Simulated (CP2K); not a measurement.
A self-consistent single point of SnS₂ (P-3m1, 3 atoms in the cell) with CP2K.

Method of the run: CP2K with PBE, GPW, DZVP-MOLOPT-SR-GTH basis, GTH-PBE potentials (GTH_POTENTIALS).

The change in words: lattice scaled by 0.98. Reference geometry:
```yaml
crystal:
  lattice:
    - [3.68607, 0.00000, 0.00000]
    - [-1.84303, 3.19223, 0.00000]
    - [0.00000, 0.00000, 6.24876]
  atoms:
    - { symbol: Sn, position: [0.00000, 0.00000, 0.00000] }
    - { symbol: S, position: [0.33333, 0.66667, 0.23465] }
    - { symbol: S, position: [0.66667, 0.33333, 0.76535] }
```

Reference input (self-consistent single point, DFT PBE, GPW, DZVP-MOLOPT-SR-GTH basis, GTH-PBE potentials (GTH_POTENTIALS)): CUTOFF = 400 Ry; REL_CUTOFF = 60 Ry; SMEAR/METHOD = FERMI_DIRAC; ELECTRONIC_TEMPERATURE = 580.23 K; KPOINTS/SCHEME = MONKHORST-PACK 7 7 4; GAMMA_CENTERED = T; XC_FUNCTIONAL = PBE; Sn/BASIS_SET = DZVP-MOLOPT-SR-GTH; Sn/POTENTIAL = GTH-PBE-q4; S/BASIS_SET = DZVP-MOLOPT-SR-GTH; S/POTENTIAL = GTH-PBE-q6; METHOD = GPW. This run's input differs from it in these lines:

```diff
@@ -63,5 +63,5 @@
     &CELL
-      A 3.68606800 0.00000000 0.00000000
-      B -1.84303400 3.19222900 0.00000000
-      C 0.00000000 0.00000000 6.24876200
+      A 3.61234700 0.00000000 0.00000000
+      B -1.80617300 3.12838400 0.00000000
+      C 0.00000000 0.00000000 6.12378700
       PERIODIC XYZ
@@ -70,4 +70,4 @@
       Sn       0.00000000     0.00000000     0.00000000
-      S       -0.00000184     2.12815373     1.46627200
-      S        1.84303584     1.06407527     4.78249000
+      S       -0.00000147     2.08559038     1.43694662
+      S        1.80617547     1.04279362     4.68684038
     &END COORD
```

Log, with long lists cut:

```
 SCF WAVEFUNCTION OPTIMIZATION

  Step     Update method      Time    Convergence         Total energy    Change
     1 NoMix/Diag. 0.30E+00      -     0.90642041       -24.0967519959 -2.41E+01
     2 Broy./Diag. 0.30E+00      -     0.10429616       -23.6041453582  4.93E-01
     3 Broy./Diag. 0.30E+00      -     0.08708594       -23.8743986324 -2.70E-01
     4 Broy./Diag. 0.30E+00      -     0.00485798       -23.9738895414 -9.95E-02
     5 Broy./Diag. 0.30E+00      -     0.00142799       -23.9512497635  2.26E-02
     6 Broy./Diag. 0.30E+00      -     0.00099745       -23.9392886173  1.20E-02
   [... 3 lines left out ...]
    10 Broy./Diag. 0.30E+00      -     0.00000657       -23.9370579128 -4.77E-06
    11 Broy./Diag. 0.30E+00      -     0.00000018       -23.9370408955  1.70E-05
    12 Broy./Diag. 0.30E+00      -     0.00000018       -23.9370405582  3.37E-07
    13 Broy./Diag. 0.30E+00      -     8.8744E-09       -23.9370401033  4.55E-07
  *** SCF run converged in    13 steps ***

  Overlap energy of the core charge distribution:               0.00000000244150
  Self energy of the core charge distribution:                -55.81946529079338
  Core Hamiltonian energy:                                     12.64643192365026
  Hartree energy:                                              24.86374978506276
  Exchange-correlation energy:                                 -5.62775652333578
  Electronic entropic energy:                                  -0.00000000037036
  Fermi energy:                                                 0.14982011558380

  Total energy:                                               -23.93704010334501
  Total energy (extrapolated to T->0):                        -23.93704010315982

   [... lines left out ...]

 STRESS| Analytical stress tensor [bar]
 STRESS|                        x                   y                   z
 STRESS|      x        8.42676194125E+04  -2.25721959090E-01   6.87870441244E-01
 STRESS|      y       -2.25721959090E-01   8.42672729509E+04  -4.41104076973E-01
 STRESS|      z        6.87870441244E-01  -4.41104076973E-01   7.39028212809E+04
 STRESS| 1/3 Trace                                             8.08125712148E+04
```

The run converged in 13 iterations. Against the reference run the free energy rises by 47.7 meV/atom, the pressure goes from 2.81 to 8.08 GPa, the largest force goes from 0.366 to 1.014 eV/Å and the gap on the mesh goes from 1.563 to 1.696 eV.

The starting cell comes from a database of computed structures (which also holds hypothetical and non-ambient phases and stackings), without a prior relaxation at this level. Its lattice was rescaled by a random factor within 2.5 % of one. For this run, on top of that: lattice scaled by 0.98. Values carry the incompleteness of an atom-centred basis. With a pressure of about 8 GPa the cell is away from its equilibrium volume at this level. Forces in this geometry exceed 1 eV/Å.
